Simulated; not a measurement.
BeNi under a change: isotropic strain +0.84 %

Consider BeNi in the CsCl type structure (space group Pm-3m, No. 221; a = 2.584 Å; not spin-polarised; a cell from a computed database, its experimental status unchecked; relaxed with 0.1 eV smearing).

Now apply this change: every lattice vector is stretched by 0.84 %; the atoms relax in the strained cell.

The values are results of plane-wave PAW DFT at the PBEsol level (unnamed code 420 eV), spin-orbit coupling left out, not measurements. Settings: 22×22×22 k-points, 0.1 eV Fermi–Dirac smearing.

The volume per atom grows by 0.219 Å³ to 8.84 Å³ and the shortest interatomic distance goes up by 0.0188 Å to 2.256 Å. The energy increases by 3.3 meV/atom and the pressure goes from zero to -4.7 GPa. The band gap is still zero.

Final structure:

```yaml
crystal:
  lattice:
    - [2.60554, 0.00000, 0.00000]
    - [0.00000, 2.60554, 0.00000]
    - [0.00000, 0.00000, 2.60554]
  atoms:
    - { symbol: Be, position: [0.00000, 0.00000, 0.00000] }
    - { symbol: Ni, position: [0.50000, 0.50000, 0.50000] }
```

Cost of the whole job for the changed cell (relaxation, final SCF and bands): roughly 12 core-seconds.

No phonon test of stability was made. Starting moments died away, wholly or in part, for the base; another magnetic solution may exist. All final runs are without spin polarisation.
